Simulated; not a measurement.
Cell and atoms of amorphous C91 on fcc Cu (111): The frame is taken from a snapshot of dynamics held at 300 K (mean kinetic temperature of the stretch 317 K), run with the CHGNet potential and a short-range wall. The film was packed at a set density and make-up, and crystal atoms are held in the hot stages. The stretch lasted under a few ps.

```
CELL_PARAMETERS angstrom
      7.70039     0.00000     0.00000
      0.00000     8.89165     0.00000
      0.00000     0.00000    19.01534
ATOMIC_POSITIONS crystal
  Cu 0.98903 0.16015 0.02154
  Cu 0.15405 0.41013 0.02178
  Cu 0.98627 0.66553 0.01380
  Cu 0.17248 0.92353 0.02292
  Cu 0.32036 0.18705 0.01986
  Cu 0.50496 0.43340 0.02260
  Cu 0.30280 0.66837 0.02334
  Cu 0.49793 0.91270 0.02397
  Cu 0.64341 0.17468 0.03257
  Cu 0.82554 0.40316 0.02022
  Cu 0.68606 0.67596 0.00847
  Cu 0.81480 0.93444 0.00236
  Cu 0.16686 0.09111 0.12968
  Cu 0.00935 0.32563 0.12842
  Cu 0.15579 0.60115 0.12542
  Cu 0.99868 0.85547 0.13159
  Cu 0.48974 0.09707 0.13259
  Cu 0.33756 0.33778 0.12670
  Cu 0.52716 0.60252 0.11887
  Cu 0.35977 0.84231 0.13589
  Cu 0.83535 0.09249 0.12699
  Cu 0.66062 0.34611 0.12627
  Cu 0.83862 0.57301 0.11657
  Cu 0.68258 0.84180 0.12286
  Cu 0.01243 0.00750 0.24110
  Cu 0.18716 0.25428 0.24242
  Cu 0.01120 0.51228 0.23617
  Cu 0.16942 0.75890 0.23282
  Cu 0.33204 0.98599 0.24491
  Cu 0.52528 0.25498 0.23171
  Cu 0.33667 0.51401 0.23194
  Cu 0.51199 0.74586 0.23979
  Cu 0.67775 0.99341 0.23209
  Cu 0.84869 0.24397 0.24235
  Cu 0.67568 0.52028 0.22872
  Cu 0.85366 0.76114 0.23600
  Cu 0.01846 0.16629 0.35495
  Cu 0.18445 0.43727 0.33516
  Cu 0.04539 0.67271 0.34701
  Cu 0.20703 0.91909 0.35604
  Cu 0.37503 0.15176 0.33719
  Cu 0.52219 0.42319 0.32689
  Cu 0.36256 0.66403 0.36464
  Cu 0.54320 0.90887 0.34669
  Cu 0.69565 0.17377 0.35115
  Cu 0.85639 0.43731 0.34133
  Cu 0.69853 0.67644 0.34353
  Cu 0.84091 0.92647 0.34703
  C  0.98308 0.79817 0.71525
  C  0.81031 0.38581 0.47293
  C  0.21163 0.36541 0.42896
  C  0.11729 0.16014 0.86937
  C  0.15039 0.86068 0.70976
  C  0.52972 0.57744 0.94163
  C  0.90117 0.11068 0.69949
  C  0.62428 0.48443 0.89504
  C  0.71527 0.13287 0.58192
  C  0.36124 0.93988 0.93915
  C  0.69793 0.11774 0.89274
  C  0.27376 0.87326 0.88824
  C  0.85752 0.67473 0.92300
  C  0.23598 0.28360 0.62729
  C  0.29501 0.18067 0.88507
  C  0.00983 0.76274 0.43557
  C  0.84778 0.05766 0.92110
  C  0.46316 0.21970 0.44510
  C  0.30363 0.71442 0.86425
  C  0.67040 0.49117 0.70285
  C  0.55528 0.08689 0.47192
  C  0.02104 0.03096 0.89726
  C  0.74501 0.10632 0.50546
  C  0.92819 0.64581 0.69133
  C  0.29557 0.23711 0.70146
  C  0.09600 0.88924 0.90068
  C  0.56996 0.11185 0.94503
  C  0.56260 0.35302 0.87047
  C  0.27618 0.42602 0.82248
  C  0.44978 0.29437 0.72804
  C  0.56922 0.19531 0.76283
  C  0.54581 0.20356 0.60138
  C  0.96323 0.90801 0.45221
  C  0.87657 0.30226 0.82577
  C  0.36047 0.16767 0.58916
  C  0.51184 0.78038 0.75712
  C  0.95224 0.49248 0.47202
  C  0.63274 0.58663 0.50199
  C  0.08157 0.03111 0.43247
  C  0.76178 0.01034 0.73238
  C  0.16815 0.12871 0.48524
  C  0.69992 0.83651 0.51928
  C  0.21332 0.11155 0.72862
  C  0.74489 0.39745 0.65219
  C  0.76192 0.61892 0.71953
  C  0.80310 0.53512 0.88832
  C  0.96468 0.98955 0.57528
  C  0.01635 0.54280 0.65136
  C  0.37541 0.63474 0.92665
  C  0.39809 0.67292 0.79598
  C  0.03061 0.13324 0.74345
  C  0.19143 0.56994 0.62389
  C  0.02060 0.20961 0.80686
  C  0.81779 0.86915 0.73862
  C  0.92518 0.40822 0.63385
  C  0.03304 0.25014 0.51501
  C  0.89242 0.12561 0.61730
  C  0.27619 0.96265 0.73637
  C  0.27000 0.71491 0.61142
  C  0.52208 0.86159 0.53927
  C  0.28567 0.04700 0.54456
  C  0.28789 0.44086 0.61217
  C  0.38870 0.52732 0.78092
  C  0.67808 0.24528 0.82979
  C  0.00213 0.74730 0.88962
  C  0.10927 0.50101 0.84150
  C  0.39408 0.09080 0.93325
  C  0.68518 0.75473 0.74757
  C  0.08845 0.39387 0.48242
  C  0.02457 0.26659 0.60315
  C  0.49999 0.44630 0.73349
  C  0.50951 0.59428 0.55622
  C  0.65099 0.44799 0.46160
  C  0.75405 0.69561 0.49910
  C  0.92622 0.43971 0.85324
  C  0.50342 0.38430 0.43516
  C  0.12981 0.65349 0.85875
  C  0.42371 0.72824 0.56703
  C  0.58181 0.04897 0.74250
  C  0.37143 0.31770 0.86504
  C  0.28420 0.21208 0.43759
  C  0.85304 0.23336 0.48270
  C  0.19270 0.84781 0.63373
  C  0.59082 0.35600 0.60933
  C  0.45537 0.93663 0.75184
  C  0.46314 0.46300 0.58891
  C  0.35117 0.46676 0.41120
  C  0.45008 0.98809 0.50760
  C  0.84744 0.95529 0.51318
  C  0.13707 0.95136 0.58014
  C  0.92040 0.65056 0.46806
```

These are PBE, scalar-relativistic without spin-orbit coupling (plane waves to 420 eV, PAW) values and carry that method's errors. Sampling: a 2×2×1 Γ-centred mesh; Fermi-Dirac width 0.1 eV; no spin polarisation.

Problem. What static pressure (without the ions' kinetic part) does the frame have on this sampling and cutoff?

Solution. 8.77 GPa

Problem. List the forces that the calculation returns.

Solution. 
```json
[
 {"atom": "Cu1", "Fx": "0.07", "Fy": "0.15", "Fz": "-0.45"},
 {"atom": "Cu2", "Fx": "-0.15", "Fy": "0.75", "Fz": "0.03"},
 {"atom": "Cu3", "Fx": "0.94", "Fy": "0.30", "Fz": "0.43"},
 {"atom": "Cu4", "Fx": "-0.25", "Fy": "-0.20", "Fz": "0.46"},
 {"atom": "Cu5", "Fx": "-0.29", "Fy": "0.06", "Fz": "1.11"},
 {"atom": "Cu6", "Fx": "-0.52", "Fy": "-0.23", "Fz": "-0.21"},
 {"atom": "Cu7", "Fx": "0.51", "Fy": "-0.01", "Fz": "0.00"},
 {"atom": "Cu8", "Fx": "0.21", "Fy": "-0.32", "Fz": "0.09"},
 {"atom": "Cu9", "Fx": "0.62", "Fy": "0.07", "Fz": "0.14"},
 {"atom": "Cu10", "Fx": "0.60", "Fy": "0.06", "Fz": "-0.31"},
 {"atom": "Cu11", "Fx": "-0.48", "Fy": "0.62", "Fz": "0.01"},
 {"atom": "Cu12", "Fx": "-0.04", "Fy": "-0.62", "Fz": "1.10"},
 {"atom": "Cu13", "Fx": "0.32", "Fy": "-0.28", "Fz": "0.24"},
 {"atom": "Cu14", "Fx": "-0.35", "Fy": "0.66", "Fz": "0.38"},
 {"atom": "Cu15", "Fx": "0.20", "Fy": "-0.37", "Fz": "0.34"},
 {"atom": "Cu16", "Fx": "0.30", "Fy": "-0.53", "Fz": "-0.93"},
 {"atom": "Cu17", "Fx": "0.07", "Fy": "-0.86", "Fz": "0.39"},
 {"atom": "Cu18", "Fx": "-0.18", "Fy": "0.65", "Fz": "0.24"},
 {"atom": "Cu19", "Fx": "-0.96", "Fy": "0.21", "Fz": "0.77"},
 {"atom": "Cu20", "Fx": "-0.67", "Fy": "-0.25", "Fz": "-0.59"},
 {"atom": "Cu21", "Fx": "-0.30", "Fy": "-0.04", "Fz": "0.50"},
 {"atom": "Cu22", "Fx": "0.59", "Fy": "-0.23", "Fz": "0.69"},
 {"atom": "Cu23", "Fx": "0.42", "Fy": "0.73", "Fz": "1.08"},
 {"atom": "Cu24", "Fx": "0.07", "Fy": "-0.04", "Fz": "0.06"},
 {"atom": "Cu25", "Fx": "-0.05", "Fy": "0.05", "Fz": "-0.03"},
 {"atom": "Cu26", "Fx": "-0.21", "Fy": "-0.17", "Fz": "-0.74"},
 {"atom": "Cu27", "Fx": "-0.28", "Fy": "-0.30", "Fz": "-0.57"},
 {"atom": "Cu28", "Fx": "0.37", "Fy": "-0.24", "Fz": "0.52"},
 {"atom": "Cu29", "Fx": "0.68", "Fy": "0.48", "Fz": "-0.85"},
 {"atom": "Cu30", "Fx": "-0.31", "Fy": "-0.22", "Fz": "0.35"},
 {"atom": "Cu31", "Fx": "0.28", "Fy": "0.00", "Fz": "-0.87"},
 {"atom": "Cu32", "Fx": "-0.15", "Fy": "0.39", "Fz": "0.28"},
 {"atom": "Cu33", "Fx": "-0.16", "Fy": "0.48", "Fz": "0.49"},
 {"atom": "Cu34", "Fx": "0.08", "Fy": "0.59", "Fz": "-0.18"},
 {"atom": "Cu35", "Fx": "0.62", "Fy": "-0.57", "Fz": "0.01"},
 {"atom": "Cu36", "Fx": "-0.39", "Fy": "-0.37", "Fz": "0.07"},
 {"atom": "Cu37", "Fx": "0.08", "Fy": "0.20", "Fz": "-0.57"},
 {"atom": "Cu38", "Fx": "-0.66", "Fy": "-0.62", "Fz": "-1.41"},
 {"atom": "Cu39", "Fx": "-0.49", "Fy": "0.57", "Fz": "-1.06"},
 {"atom": "Cu40", "Fx": "-0.06", "Fy": "-0.35", "Fz": "0.06"},
 {"atom": "Cu41", "Fx": "-0.15", "Fy": "0.29", "Fz": "0.50"},
 {"atom": "Cu42", "Fx": "0.38", "Fy": "0.17", "Fz": "0.43"},
 {"atom": "Cu43", "Fx": "0.28", "Fy": "0.54", "Fz": "-0.17"},
 {"atom": "Cu44", "Fx": "-1.17", "Fy": "0.25", "Fz": "0.11"},
 {"atom": "Cu45", "Fx": "-0.19", "Fy": "-0.14", "Fz": "-0.51"},
 {"atom": "Cu46", "Fx": "-0.20", "Fy": "-0.57", "Fz": "-0.21"},
 {"atom": "Cu47", "Fx": "-0.12", "Fy": "-0.36", "Fz": "-0.21"},
 {"atom": "Cu48", "Fx": "0.99", "Fy": "-0.13", "Fz": "0.01"},
 {"atom": "C49", "Fx": "-1.13", "Fy": "0.23", "Fz": "0.37"},
 {"atom": "C50", "Fx": "0.22", "Fy": "0.06", "Fz": "-0.14"},
 {"atom": "C51", "Fx": "0.63", "Fy": "-1.04", "Fz": "2.15"},
 {"atom": "C52", "Fx": "0.99", "Fy": "-1.57", "Fz": "-0.38"},
 {"atom": "C53", "Fx": "-1.35", "Fy": "-1.59", "Fz": "-1.59"},
 {"atom": "C54", "Fx": "-1.51", "Fy": "-0.26", "Fz": "-0.76"},
 {"atom": "C55", "Fx": "-4.75", "Fy": "-1.51", "Fz": "-2.13"},
 {"atom": "C56", "Fx": "2.83", "Fy": "1.01", "Fz": "0.82"},
 {"atom": "C57", "Fx": "-1.13", "Fy": "1.41", "Fz": "0.61"},
 {"atom": "C58", "Fx": "2.85", "Fy": "0.39", "Fz": "2.60"},
 {"atom": "C59", "Fx": "1.16", "Fy": "1.37", "Fz": "-0.70"},
 {"atom": "C60", "Fx": "-1.29", "Fy": "-3.40", "Fz": "-2.46"},
 {"atom": "C61", "Fx": "-0.80", "Fy": "0.09", "Fz": "-1.36"},
 {"atom": "C62", "Fx": "-1.24", "Fy": "-0.90", "Fz": "-0.17"},
 {"atom": "C63", "Fx": "-0.60", "Fy": "1.70", "Fz": "0.17"},
 {"atom": "C64", "Fx": "1.06", "Fy": "0.50", "Fz": "-0.71"},
 {"atom": "C65", "Fx": "0.94", "Fy": "-0.56", "Fz": "-0.94"},
 {"atom": "C66", "Fx": "1.24", "Fy": "0.06", "Fz": "-0.38"},
 {"atom": "C67", "Fx": "0.67", "Fy": "0.09", "Fz": "-0.83"},
 {"atom": "C68", "Fx": "-1.46", "Fy": "-0.24", "Fz": "1.92"},
 {"atom": "C69", "Fx": "1.88", "Fy": "2.75", "Fz": "-0.46"},
 {"atom": "C70", "Fx": "-0.72", "Fy": "2.64", "Fz": "0.33"},
 {"atom": "C71", "Fx": "-1.92", "Fy": "-1.30", "Fz": "-0.47"},
 {"atom": "C72", "Fx": "0.08", "Fy": "2.37", "Fz": "1.04"},
 {"atom": "C73", "Fx": "-0.22", "Fy": "0.65", "Fz": "-1.10"},
 {"atom": "C74", "Fx": "-1.73", "Fy": "-0.37", "Fz": "-0.84"},
 {"atom": "C75", "Fx": "-0.03", "Fy": "-0.52", "Fz": "-0.13"},
 {"atom": "C76", "Fx": "-1.24", "Fy": "-1.97", "Fz": "-1.93"},
 {"atom": "C77", "Fx": "-0.72", "Fy": "0.66", "Fz": "1.31"},
 {"atom": "C78", "Fx": "2.18", "Fy": "-2.13", "Fz": "1.54"},
 {"atom": "C79", "Fx": "-0.70", "Fy": "3.50", "Fz": "0.68"},
 {"atom": "C80", "Fx": "-0.69", "Fy": "-1.02", "Fz": "-1.08"},
 {"atom": "C81", "Fx": "0.52", "Fy": "3.32", "Fz": "0.63"},
 {"atom": "C82", "Fx": "-1.32", "Fy": "-0.56", "Fz": "-0.01"},
 {"atom": "C83", "Fx": "0.95", "Fy": "1.12", "Fz": "1.05"},
 {"atom": "C84", "Fx": "-1.53", "Fy": "1.31", "Fz": "1.89"},
 {"atom": "C85", "Fx": "-1.57", "Fy": "0.03", "Fz": "1.07"},
 {"atom": "C86", "Fx": "-0.52", "Fy": "-2.20", "Fz": "-0.28"},
 {"atom": "C87", "Fx": "-0.67", "Fy": "-2.03", "Fz": "-0.01"},
 {"atom": "C88", "Fx": "-0.09", "Fy": "2.51", "Fz": "-0.71"},
 {"atom": "C89", "Fx": "-0.12", "Fy": "-0.17", "Fz": "0.26"},
 {"atom": "C90", "Fx": "1.59", "Fy": "0.27", "Fz": "0.83"},
 {"atom": "C91", "Fx": "0.51", "Fy": "-1.60", "Fz": "-0.18"},
 {"atom": "C92", "Fx": "0.24", "Fy": "0.51", "Fz": "-1.50"},
 {"atom": "C93", "Fx": "-0.41", "Fy": "0.91", "Fz": "0.69"},
 {"atom": "C94", "Fx": "0.74", "Fy": "-0.35", "Fz": "0.32"},
 {"atom": "C95", "Fx": "-1.98", "Fy": "0.87", "Fz": "0.54"},
 {"atom": "C96", "Fx": "0.82", "Fy": "-0.88", "Fz": "-0.36"},
 {"atom": "C97", "Fx": "0.26", "Fy": "0.58", "Fz": "1.27"},
 {"atom": "C98", "Fx": "0.80", "Fy": "3.07", "Fz": "-0.39"},
 {"atom": "C99", "Fx": "1.97", "Fy": "0.61", "Fz": "-0.18"},
 {"atom": "C100", "Fx": "-0.53", "Fy": "0.06", "Fz": "0.52"},
 {"atom": "C101", "Fx": "-1.61", "Fy": "0.03", "Fz": "1.72"},
 {"atom": "C102", "Fx": "-0.05", "Fy": "-3.01", "Fz": "0.41"},
 {"atom": "C103", "Fx": "0.49", "Fy": "-1.19", "Fz": "-0.60"},
 {"atom": "C104", "Fx": "0.81", "Fy": "-0.40", "Fz": "0.63"},
 {"atom": "C105", "Fx": "1.34", "Fy": "-0.51", "Fz": "2.14"},
 {"atom": "C106", "Fx": "-0.25", "Fy": "2.83", "Fz": "1.99"},
 {"atom": "C107", "Fx": "1.28", "Fy": "-0.36", "Fz": "-1.47"},
 {"atom": "C108", "Fx": "0.17", "Fy": "-1.52", "Fz": "-0.32"},
 {"atom": "C109", "Fx": "-1.59", "Fy": "0.40", "Fz": "-2.53"},
 {"atom": "C110", "Fx": "1.88", "Fy": "0.18", "Fz": "-1.39"},
 {"atom": "C111", "Fx": "0.75", "Fy": "-2.36", "Fz": "-0.89"},
 {"atom": "C112", "Fx": "1.05", "Fy": "-0.33", "Fz": "0.27"},
 {"atom": "C113", "Fx": "0.49", "Fy": "-0.80", "Fz": "1.08"},
 {"atom": "C114", "Fx": "-1.37", "Fy": "-0.40", "Fz": "0.88"},
 {"atom": "C115", "Fx": "-2.01", "Fy": "2.16", "Fz": "-2.16"},
 {"atom": "C116", "Fx": "2.28", "Fy": "-0.85", "Fz": "-0.85"},
 {"atom": "C117", "Fx": "2.05", "Fy": "-0.45", "Fz": "-1.75"},
 {"atom": "C118", "Fx": "-0.42", "Fy": "0.96", "Fz": "-1.71"},
 {"atom": "C119", "Fx": "1.08", "Fy": "2.57", "Fz": "-0.40"},
 {"atom": "C120", "Fx": "-0.31", "Fy": "0.55", "Fz": "-1.32"},
 {"atom": "C121", "Fx": "-0.89", "Fy": "2.27", "Fz": "1.23"},
 {"atom": "C122", "Fx": "1.47", "Fy": "0.35", "Fz": "-0.30"},
 {"atom": "C123", "Fx": "1.51", "Fy": "1.59", "Fz": "-0.26"},
 {"atom": "C124", "Fx": "-1.06", "Fy": "-1.98", "Fz": "-0.64"},
 {"atom": "C125", "Fx": "-1.81", "Fy": "-2.25", "Fz": "-0.91"},
 {"atom": "C126", "Fx": "-0.03", "Fy": "1.35", "Fz": "0.68"},
 {"atom": "C127", "Fx": "1.90", "Fy": "-2.74", "Fz": "0.17"},
 {"atom": "C128", "Fx": "0.11", "Fy": "1.60", "Fz": "-1.78"},
 {"atom": "C129", "Fx": "-0.65", "Fy": "1.99", "Fz": "0.84"},
 {"atom": "C130", "Fx": "1.29", "Fy": "0.65", "Fz": "0.54"},
 {"atom": "C131", "Fx": "-0.80", "Fy": "-0.47", "Fz": "0.63"},
 {"atom": "C132", "Fx": "0.67", "Fy": "-2.67", "Fz": "0.24"},
 {"atom": "C133", "Fx": "-0.25", "Fy": "-2.04", "Fz": "-1.52"},
 {"atom": "C134", "Fx": "-1.77", "Fy": "-1.14", "Fz": "1.12"},
 {"atom": "C135", "Fx": "1.71", "Fy": "1.07", "Fz": "1.04"},
 {"atom": "C136", "Fx": "-1.49", "Fy": "-1.36", "Fz": "2.30"},
 {"atom": "C137", "Fx": "-0.93", "Fy": "-0.71", "Fz": "-0.79"},
 {"atom": "C138", "Fx": "3.13", "Fy": "-0.57", "Fz": "1.00"},
 {"atom": "C139", "Fx": "-1.23", "Fy": "-1.19", "Fz": "1.23"}
]
```
(forces in eV/Å)
